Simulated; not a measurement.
# A computed series for Au: response to strain

Start from Au in the fcc (Cu type) structure (space group Fm-3m, No. 225; a = 4.158 Å; relaxed with 0.1 eV smearing). Axes: x, y, z lie along the cube axes.

Strains are applied to the cell and any free atomic positions relax; under biaxial strain the out-of-plane vector relaxes too.

The values are results of PBE (PAW, spin-orbit coupling left out), not measurements.

Notes on the quantities. pressure: mean of the normal stresses, compression positive; energy relative to the base: free energy F.

```tsv
change	pressure	energy relative to the base	volume per atom
base	0.0 GPa	0 meV/atom	17.97 Å³
biaxial strain −2.50 %, plane normal [001], relaxed out of plane	1.4 GPa	+5.0 meV/atom	17.82 Å³
biaxial strain −2.00 %, plane normal [001], relaxed out of plane	1.0 GPa	+2.9 meV/atom	17.86 Å³
biaxial strain −1.50 %, plane normal [001], relaxed out of plane	(withheld)	(withheld)	(withheld)
biaxial strain −1.00 %, plane normal [001], relaxed out of plane	0.4 GPa	+0.6 meV/atom	17.92 Å³
biaxial strain −0.50 %, plane normal [001], relaxed out of plane	0.2 GPa	+0.1 meV/atom	17.95 Å³
biaxial strain +0.50 %, plane normal [001], relaxed out of plane	-0.1 GPa	+0.1 meV/atom	17.99 Å³
biaxial strain +1.00 %, plane normal [001], relaxed out of plane	-0.3 GPa	+0.5 meV/atom	18.01 Å³
biaxial strain +2.00 %, plane normal [001], relaxed out of plane	-0.5 GPa	+1.7 meV/atom	18.04 Å³
biaxial strain +3.00 %, plane normal [001], relaxed out of plane	-0.6 GPa	+3.6 meV/atom	18.07 Å³
```

Q: Some entries are withheld; estimate them.

A: 
- biaxial strain −1.50 %, plane normal [001], relaxed out of plane, pressure: 0.7 GPa
- biaxial strain −1.50 %, plane normal [001], relaxed out of plane, energy relative to the base: +1.5 meV/atom
- biaxial strain −1.50 %, plane normal [001], relaxed out of plane, volume per atom: 17.89 Å³

Whether these cells are dynamically stable was not tested.
